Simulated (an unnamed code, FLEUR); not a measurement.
An unnamed-code input for a self-consistent single point of Nb2AsC (P6_3/mmc, 8 atoms in the cell) (DFT, LDA (PW92), plane waves, PAW files made with PBE):

Unnamed-code input:
```yaml
crystal:
  lattice:
    - [3.309835, 0.000000, 0.000000]
    - [-1.654918, 2.866402, 0.000000]
    - [0.000000, 0.000000, 11.763481]
  atoms:
    - { symbol: Nb, position: [0.333333, 0.666667, 0.405330] }
    - { symbol: Nb, position: [0.666667, 0.333333, 0.594670] }
    - { symbol: Nb, position: [0.666667, 0.333333, 0.905330] }
    - { symbol: Nb, position: [0.333333, 0.666667, 0.094670] }
    - { symbol: As, position: [0.666667, 0.333333, 0.250000] }
    - { symbol: As, position: [0.333333, 0.666667, 0.750000] }
    - { symbol: C, position: [0.000000, 0.000000, 0.500000] }
    - { symbol: C, position: [0.000000, 0.000000, 0.000000] }
kpoints:
  mp_grid:
    grid: [7, 7, 2]
hamiltonian:
  xc: lda
  pseudopotentials:
    paw: { folder: ./paw }
    kind: paw
scf:
  occupations:
    method: gaussian
    width: 0.0147 Ry
output:
  forces: true
  eigenvalues: true
  stress: true
```

Translate this input to FLEUR.

One input that does it (others would too):

Input of the input generator:

```
Nb2AsC
&input film=f /
6.2546825489 0.0000002680 0.0000000000
-3.1273415065 5.4167138460 0.0000000000
0.0000000000 0.0000000000 22.2297573622
1.0
1.0 1.0 1.0

8
41 0.3333333333 0.6666666667 0.4053300000
41 0.6666666667 0.3333333333 0.5946700000
41 0.6666666667 0.3333333333 0.9053300000
41 0.3333333333 0.6666666667 0.0946700000
33 0.6666666667 0.3333333333 0.2500000000
33 0.3333333333 0.6666666667 0.7500000000
6 0.0000000000 0.0000000000 0.5000000000
6 0.0000000000 0.0000000000 0.0000000000

&comp jspins=1 /
&exco xctyp='vwn' /
&kpt div1=7 div2=7 div3=2 gamma=t /
&end /
```

```xml
<?xml version="1.0" encoding="UTF-8" standalone="no"?>
<fleurInput fleurInputVersion="0.39">
   <comment>
      Nb2AsC                                                                                              
   </comment>
   <calculationSetup>
      <cutoffs Kmax="4.3" Gmax="17.2" GmaxXC="17.2" numbands="0"/>
      <scfLoop itmax="100" minDistance="0.00001" maxIterBroyd="15" imix="Anderson" alpha="0.05" precondParam="0.0" spinf="2.0"/>
      <coreElectrons ctail="T" frcor="F" kcrel="0" coretail_lmax="0"/>
      <xcFunctional name="vwn" relativisticCorrections="F"/>
      <magnetism jspins="1"/>
      <soc l_soc="F" theta="0.0" phi="0.0" spav="F"/>
      <expertModes spex="0" secvar="F"/>
      <geometryOptimization l_f="T" forcealpha="1.0" forcemix="BFGS" epsdisp="0.00001" epsforce="0.00001"/>
      <ldaU l_linMix="F" mixParam="0.05" spinf="1.0"/>
   </calculationSetup>
   <cell>
      <bzIntegration valenceElectrons="90.0" mode="gauss" fermiSmearingEnergy="0.00734986">
         <kPointListSelection listName="default-1"/>
         <!-- k-points included here -->
         <xi:include xmlns:xi="http://www.w3.org/2001/XInclude" href="kpts.xml"> </xi:include>
      </bzIntegration>
      <!-- symmetry operations included here -->
      <xi:include xmlns:xi="http://www.w3.org/2001/XInclude" href="sym.xml"> </xi:include>
      <bulkLattice scale="1.0">
         <bravaisMatrix>
            <row-1>    6.2546825489000000     0.0000002680000000     0.0000000000000000</row-1>
            <row-2>   -3.1273415065000001     5.4167138460000004     0.0000000000000000</row-2>
            <row-3>    0.0000000000000000     0.0000000000000000    22.2297573622000009</row-3>
         </bravaisMatrix>
      </bulkLattice>
   </cell>
   <atomSpecies>
      <species name="Niobium (Nb)" element="Nb" atomicNumber="41">
         <mtSphere radius="2.50" gridPoints="879" logIncrement="0.015"/>
         <atomicCutoffs lmax="10" lnonsphr="8"/>
         <electronConfig flipSpins="F">
            <coreConfig>(1s1/2) (2s1/2) (2p1/2) (2p3/2) (3s1/2) (3p1/2) (3p3/2) (3d3/2) (3d5/2)</coreConfig>
            <valenceConfig>(4s1/2) (4p1/2) (4p3/2) (5s1/2) (4d3/2) (4d5/2)</valenceConfig>
            <stateOccupation state="(5s1/2)" spinUp="0.5" spinDown="0.5"/>
            <stateOccupation state="(4d3/2)" spinUp="0.8" spinDown="0.8"/>
            <stateOccupation state="(4d5/2)" spinUp="1.2" spinDown="1.2"/>
         </electronConfig>
         <energyParameters s="5" p="5" d="4" f="4"/>
         <lo type="SCLO" l="0" n="4" eDeriv="0"/>
         <lo type="SCLO" l="1" n="4" eDeriv="0"/>
      </species>
      <species name="Arsenic (As)" element="As" atomicNumber="33">
         <mtSphere radius="2.17" gridPoints="763" logIncrement="0.016"/>
         <atomicCutoffs lmax="8" lnonsphr="6"/>
         <electronConfig flipSpins="F">
            <coreConfig>(1s1/2) (2s1/2) (2p1/2) (2p3/2) (3s1/2) (3p1/2) (3p3/2)</coreConfig>
            <valenceConfig>(4s1/2) (3d3/2) (3d5/2) (4p1/2) (4p3/2)</valenceConfig>
            <stateOccupation state="(4p1/2)" spinUp="0.5" spinDown="0.5"/>
            <stateOccupation state="(4p3/2)" spinUp="1.0" spinDown="1.0"/>
         </electronConfig>
         <energyParameters s="4" p="4" d="3" f="4"/>
         <lo type="HELO" l="2" n="4" eDeriv="0"/>
      </species>
      <species name="Carbon (C)" element="C" atomicNumber="6">
         <mtSphere radius="1.41" gridPoints="497" logIncrement="0.021"/>
         <atomicCutoffs lmax="6" lnonsphr="4"/>
         <electronConfig flipSpins="F">
            <coreConfig>(1s1/2)</coreConfig>
            <valenceConfig>(2s1/2) (2p1/2) (2p3/2)</valenceConfig>
            <stateOccupation state="(2p1/2)" spinUp="0.3333333333333" spinDown="0.3333333333333"/>
            <stateOccupation state="(2p3/2)" spinUp="0.6666666666667" spinDown="0.6666666666667"/>
         </electronConfig>
         <energyParameters s="2" p="2" d="3" f="4"/>
      </species>
   </atomSpecies>
   <atomGroups>
      <atomGroup species="Niobium (Nb)">
         <relPos label="                   1">1.000/3.000 -1.000/3.000 .4053300000</relPos>
         <relPos label="                   2">-1.000/3.000 1.000/3.000 -.4053300000</relPos>
         <relPos label="                   3">-1.000/3.000 1.000/3.000 -.0946700000</relPos>
         <relPos label="                   4">1.000/3.000 -1.000/3.000 .0946700000</relPos>
         <force calculate="T" relaxXYZ="TTT"/>
      </atomGroup>
      <atomGroup species="Arsenic (As)">
         <relPos label="                   5">-1.000/3.000 1.000/3.000 1.000/4.000</relPos>
         <relPos label="                   6">1.000/3.000 -1.000/3.000 -1.000/4.000</relPos>
         <force calculate="T" relaxXYZ="TTT"/>
      </atomGroup>
      <atomGroup species="Carbon (C)">
         <relPos label="                   7">.0000000000 .0000000000 1.000/2.000</relPos>
         <relPos label="                   8">.0000000000 .0000000000 .0000000000</relPos>
         <force calculate="T" relaxXYZ="TTT"/>
      </atomGroup>
   </atomGroups>
   <output dos="F" band="F" slice="F">
      <checks vchk="F" cdinf="F"/>
      <bandDOS minEnergy="-.5*Htr" maxEnergy="0.5*Htr" sigma="0.015" storeEVData="T"/>
      <vacuumDOS vacdos="F" integ="F" star="F" nstars="0" locx1="0.0" locy1="0.0" locx2="0.0" locy2="0.0" nstm="0" tworkf="0.0"/>
      <unfoldingBand unfoldBand="F" supercellX="1" supercellY="1" supercellZ="1"/>
      <plotting iplot="0" polar="F">
         <plot TwoD="T" vec1="  1.0  0.0  0.0" vec2="  0.0  1.0  0.0" vec3="  0.0  0.0  1.0" zero="  0.0  0.0  0.0" file="plot"/>
      </plotting>
      <chargeDensitySlicing numkpt="0" minEigenval="0.0" maxEigenval="0.0" nnne="0" pallst="F"/>
      <specialOutput eonly="F"/>
      <magneticCircularDichroism mcd="F" energyLo="-10.0" energyUp="0.0"/>
   </output>
  <!-- We include the file relax.xml here to enable relaxations (see documentation) -->
  <xi:include xmlns:xi="http://www.w3.org/2001/XInclude" href="relax.xml"> <xi:fallback/> </xi:include>
</fleurInput>
```

The FLEUR input computes forces but not the stress that the unnamed-code input also asks for. Basis, cutoffs, solver keys and any potentials are the target program's own. This input uses DFT, LDA (Vosko-Wilk-Nusair), all-electron FLAPW (FLEUR), scalar-relativistic valence. LDA parametrisations can differ slightly between programs. The width in Ry is rounded to four decimals.

The starting cell comes from a database of computed structures (which also holds hypothetical and non-ambient phases and stackings), without a prior relaxation at this level. Its lattice was rescaled by a random factor within 2.5 % of one. For this run, on top of that: lattice scaled by 0.98.
